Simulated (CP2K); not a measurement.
# A short convergence ladder for BP (R3m, 2 atoms in the cell)

```xyz
2
Lattice="3.2263 0.0000 0.0000 1.6132 2.7941 0.0000 1.6132 0.9314 2.6343" Properties=species:S:1:pos:R:3 pbc="T T T"
B      0.0408     0.0236     0.0167
P      1.6132     0.9314     0.6586
```

Base method: PBE, GPW, DZVP-MOLOPT-PBE-GTH basis, GTH-PBE potentials (POTENTIAL_UZH) (CP2K 2026.2).

Base settings: CUTOFF = 400 Ry; REL_CUTOFF = 40 Ry; SMEAR/METHOD = FERMI_DIRAC; ELECTRONIC_TEMPERATURE = 580.23 K; KPOINTS/SCHEME = MONKHORST-PACK 4 4 4; GAMMA_CENTERED = T; XC_FUNCTIONAL = PBE; B/BASIS_SET = DZVP-MOLOPT-PBE-GTH-q3; B/POTENTIAL = GTH-PBE-q3; P/BASIS_SET = DZVP-MOLOPT-PBE-GTH-q5.

**The width of Fermi-Dirac smearing**

The mesh stays at the base's, so the ladder's end is converged at best in this setting alone.

Only quantities that move along the ladder and can be compared are tabulated; the gap is left out on so coarse a mesh.

```tsv
ELECTRONIC_TEMPERATURE	free energy less the last step's (meV/atom)	pressure (GPa)	largest difference of a force vector from the last step's (eV/Å)
11604.5 K	-231.29	1.14	0.291
5802.26 K	-25.30	-0.72	0.130
2320.9 K	-0.76	-0.63	0.020
1160.45 K	-0.01	-0.60	0.001
232.09 K	0.00	-0.60	0.000
```

Widest ELECTRONIC_TEMPERATURE that holds the forces within 0.01 eV/Å of the last step, with all finer ones: 1160.45 K; the step before is off by 0.020 eV/Å.

Widest ELECTRONIC_TEMPERATURE that holds the free energy within 2 meV/atom of the last step, with all finer ones: 2320.9 K; the step before is off by 25 meV/atom.

Widest ELECTRONIC_TEMPERATURE that holds the pressure within 0.5 GPa of the last step, with all finer ones: 5802.26 K; the step before is off by 1.7 GPa.

On the base run: the starting cell has typed, rounded lattice constants, without a prior relaxation at this level. Its lattice was rescaled by up to half a per cent. One atom was moved a little off its site on purpose. Values carry the incompleteness of an atom-centred basis. In the base run, forces exceed 1 eV/Å.
